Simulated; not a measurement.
Starting structure for Cl on the 1x1 (100) surface of rock-salt TiC (cut with top plane C + Ti), one in a 1x1 cell, started at the site 'top Ti'.

Host crystal: rock-salt TiC, a metal or without a clear band gap (PBE).

```xyz
9
Lattice="3.0639 0.0000 0.0000 0.0000 3.0639 0.0000 0.0000 0.0000 25.5000" Properties=species:S:1:pos:R:3 pbc="T T T"
C      0.0000     0.0000     9.4610
Ti     1.5320     1.5320     9.5815
C      1.5320     1.5320    11.6665
Ti     0.0000     0.0000    11.6842
C      0.0000     0.0000    13.8335
Ti     1.5320     1.5320    13.8158
C      1.5320     1.5320    16.0390
Ti     0.0000     0.0000    15.9185
Cl     3.0639     0.0000    18.5990
```

The numbers are results of PBE (plane waves to 420 eV, PAW), not measurements.

Slab: 9 atoms, 6.6 Å thick at the start under the adsorbate (thin: gaps and levels are the slab's own); k 10x10x1, smearing 0.1 eV, dipole-corrected; 4 atoms held, the rest relaxed; held to the start's symmetry, so lower structures may exist; no spin, no spin-orbit, no U, no dispersion correction. Held atoms (counted from 1): 1, 2, 3, 4.

Task: Which atoms move most when this structure relaxes, how far, and what energy is gained?

Result: the energy falls by 0.30 eV. At the end it is bonded to Ti. In PBE it is, or lies within 0.03 eV of, the lowest of the starts that converged. Moves over a fifth of the largest (Å, atoms counted from 1):

| atom | Δx | Δy | Δz |
|---|---|---|---|
| Cl9 | 0.00 | 0.00 | -0.19 |
| Ti8 | 0.00 | 0.00 | 0.17 |
| C7 | 0.00 | 0.00 | -0.08 |

Path of the relaxation:

| step | E − E_final (eV) | largest force component (eV/Å) |
|---|---|---|
| 1 | 0.300 | 2.046 |
| 2 | 0.115 | 1.020 |
| 3 | 0.029 | 0.635 |
| 4 | 0.003 | 0.223 |
| 5 | 0.000 | 0.013 |
| 6 | 0.000 | 0.013 |
